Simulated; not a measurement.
```
CELL_PARAMETERS angstrom
     12.51096     0.00071    -0.00088
     -6.25486    10.83312     0.00114
     -0.00082    -2.40682     9.57238
ATOMIC_POSITIONS crystal
  Bi 0.13382 0.26749 0.20161
  Bi 0.13375 0.60007 0.20233
  Bi 0.13461 0.93392 0.19968
  Bi 0.46371 0.26705 0.19687
  Bi 0.46141 0.59835 0.20630
  Bi 0.46351 0.92874 0.19649
  Bi 0.80422 0.26864 0.19905
  Bi 0.80329 0.59860 0.20665
  Bi 0.80349 0.94051 0.20719
  Bi 0.19966 0.39965 0.79783
  Bi 0.19973 0.73305 0.79904
  Bi 0.19861 0.06588 0.79958
  Bi 0.52991 0.39425 0.79319
  Bi 0.52547 0.73196 0.79361
  Bi 0.53294 0.06605 0.80002
  Bi 0.86780 0.40104 0.80155
  Bi 0.87427 0.73391 0.79607
  Bi 0.86974 0.07082 0.80289
  Se 0.99930 0.99971 0.00142
  Se 0.00388 0.33681 0.00049
  Se 0.00096 0.66613 0.00302
  Se 0.33320 0.99983 0.99847
  Se 0.33243 0.33459 0.99732
  Se 0.33027 0.66266 0.99966
  Se 0.66673 0.99905 0.99982
  Se 0.66656 0.33397 0.00009
  Te 0.66672 0.66728 0.99966
  Se 0.07039 0.14099 0.63550
  Se 0.06970 0.47519 0.63575
  Se 0.07607 0.80928 0.63144
  Se 0.39918 0.13440 0.63303
  Se 0.40230 0.47294 0.63258
  Se 0.39958 0.80961 0.63114
  Se 0.73913 0.14240 0.63842
  Se 0.73960 0.47534 0.63599
  Te 0.73584 0.80420 0.61339
  Se 0.25867 0.52352 0.37014
  Se 0.26290 0.85881 0.36336
  Se 0.26253 0.19230 0.36383
  Se 0.59388 0.52267 0.36426
  Se 0.59367 0.85918 0.36427
  Te 0.59780 0.19598 0.38421
  Se 0.93241 0.52378 0.36897
  Se 0.93275 0.86042 0.36491
  Se 0.93358 0.19895 0.36890
```

The mixing enthalpy is taken against the end members in the tetradymite type, relaxed in the same cell and mesh.

The numbers are results of PBE+D3(BJ) (plane waves to 420 eV, PAW), not measurements. Scalar-relativistic, without spin–orbit coupling; with elements this heavy it can move edges by tenths of an eV. Its k-point mesh 2×2×3, Fermi–Dirac width 0.01 eV.

Task: Give the composition and order of this alloy cell, and its volume, bond lengths, mixing enthalpy and gap.

Result: A 45-atom cell of Bi2(Te,Se)3 started in the tetradymite structure, site fractions Te 0.111, Se 0.889, short-range order -0.12 among the nearest mixed sites (0 is random, a negative value favours unlike neighbours), space group P1 at the end.
```
Quantity                                                                                                Value
----------------------------------------------------------  -------------------------------------------------
volume per atom                                                                                      28.83 Å³
Bi–Se bonds                                                      2.973 Å on average, from 2.858 to 3.107 (96)
Bi–Te bonds                                                      3.099 Å on average, from 3.032 to 3.168 (12)
mixing enthalpy per site of the mixed sublattice                                                        8 meV
departure of the mean lattice parameter from Vegard's line  under 0.15 %, inside the noise of the relaxations
PBE gap over the mesh and listed points off it                                                        0.16 eV
```
